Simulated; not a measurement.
Antifluorite K2O was calculated with PBE-D3(BJ) (PAW).

Settings: plane-wave cutoff 520 eV, 10×10×10 k mesh, Fermi–Dirac smearing 0.01 eV, scalar-relativistic PAW data made under PBE.

Computed at the level's own relaxed cell.

```
K2O
1.0
    0.00000     3.18226     3.18226
    3.18226     0.00000     3.18226
    3.18226     3.18226     0.00000
K O
2 1
Direct
  0.25000   0.25000   0.25000
  0.75000   0.75000   0.75000
  0.00000   0.00000   0.00000
```

**Question.** List the 11 lowest band energies at Γ above −25 eV (eV, relative to the valence band maximum), grouping those that round alike.

**Answer.** At Γ: -14.38, -13.32 (×3), -12.61 (×3), -0.51 (×3), 1.90.
